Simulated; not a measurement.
Results of rVV10 (PAW) for antiferromagnetic (type II) rock-salt FeO.

Numerical settings: plane-wave cutoff 520 eV, 14×14×14 k mesh, Fermi–Dirac smearing 0.01 eV, spin-polarised with opposed moments, scalar-relativistic PAW data made under PBE.

The cell is scaled about its equilibrium volume:

Shape and atoms are relaxed at each volume.

```csv
V (Å³/atom),P (GPa),c (Å),a (Å)
9.464,7.44,8.213,2.825
9.662,3.53,8.221,2.853
9.859,0.00,8.228,2.881
10.056,-3.22,8.238,2.908
10.253,-6.13,8.248,2.935
```

Note: the gap of the solid is closed in this run; this level leaves the solid without a gap, although one is measured; the bulk modulus comes from volumes at which shape and atoms were relaxed.

The program is a first-principles code.
